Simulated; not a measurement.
Start of a relaxation of (HgTe)7/(AgI)7 zinc blende (110) superlattice on HgTe (AgI held in this type, which need not be the stable form) (the substrate's cell is 0.1 % off cubic on its mesh, so the two in-plane strains differ):

```xyz
28
Lattice="4.7048 0.0000 0.0000 0.0000 6.6462 0.0000 0.0000 0.0000 32.8494" Properties=species:S:1:pos:R:3 pbc="T T T"
Hg     0.0000     0.0000     0.0000
Te     2.3524     1.6615     0.0000
Hg     2.3524     3.3231     2.3524
Te     0.0000     4.9846     2.3524
Hg     0.0000     0.0000     4.7048
Te     2.3524     1.6615     4.7048
Hg     2.3524     3.3231     7.0572
Te     0.0000     4.9846     7.0572
Hg     0.0000     0.0000     9.4096
Te     2.3524     1.6615     9.4096
Hg     2.3524     3.3231    11.7620
Te     0.0000     4.9846    11.7620
Hg     0.0000     0.0000    14.1144
Te     2.3524     1.6615    14.1144
Ag     2.3524     3.3231    16.4608
I      0.0000     4.9846    16.4608
Ag     0.0000     0.0000    18.8011
I      2.3524     1.6615    18.8011
Ag     2.3524     3.3231    21.1415
I      0.0000     4.9846    21.1415
Ag     0.0000     0.0000    23.4819
I      2.3524     1.6615    23.4819
Ag     2.3524     3.3231    25.8223
I      0.0000     4.9846    25.8223
Ag     0.0000     0.0000    28.1627
I      2.3524     1.6615    28.1627
Ag     2.3524     3.3231    30.5031
I      0.0000     4.9846    30.5031
```

Computed with PBE (plane waves to 420 eV, PAW). Spin–orbit coupling is left out. Its k-point mesh 7×5×1, Fermi–Dirac width 0.01 eV.

Held fixed: cell quantities a, b, angles; free forces relaxed under 0.02 eV/Å.

### Question
What does it relax into, and how much energy is released?

### Answer
The energy falls by 0.271 eV, and the end has space group Pmm2, which the start had and the run cannot lower.

```xyz
28
Lattice="4.7048 0.0000 0.0000 0.0000 6.6462 0.0000 0.0000 0.0000 32.8871" Properties=species:S:1:pos:R:3 pbc="T T T"
Hg     0.0000     0.1382     0.3295
Te     2.3524     1.6583    -0.1173
Hg     2.3524     3.2088     2.2626
Te     0.0000     4.8852     2.4089
Hg     0.0000    -0.0426     4.7383
Te     2.3524     1.6149     4.6938
Hg     2.3524     3.2533     7.0653
Te     0.0000     4.9186     7.0653
Hg     0.0000    -0.0426     9.3922
Te     2.3524     1.6149     9.4367
Hg     2.3524     3.2088    11.8680
Te     0.0000     4.8852    11.7216
Hg     0.0000     0.1382    13.8010
Te     2.3524     1.6583    14.2478
Ag     2.3524     3.3400    16.4665
I      0.0000     5.0081    16.4916
Ag     0.0000     0.0392    18.8201
I      2.3524     1.6932    18.8490
Ag     2.3524     3.3730    21.1793
I      0.0000     5.0214    21.1689
Ag     0.0000     0.0442    23.5088
I      2.3524     1.6936    23.5088
Ag     2.3524     3.3730    25.8383
I      0.0000     5.0214    25.8487
Ag     0.0000     0.0392    28.1975
I      2.3524     1.6932    28.1686
Ag     2.3524     3.3400    30.5511
I      0.0000     5.0081    30.5260
```
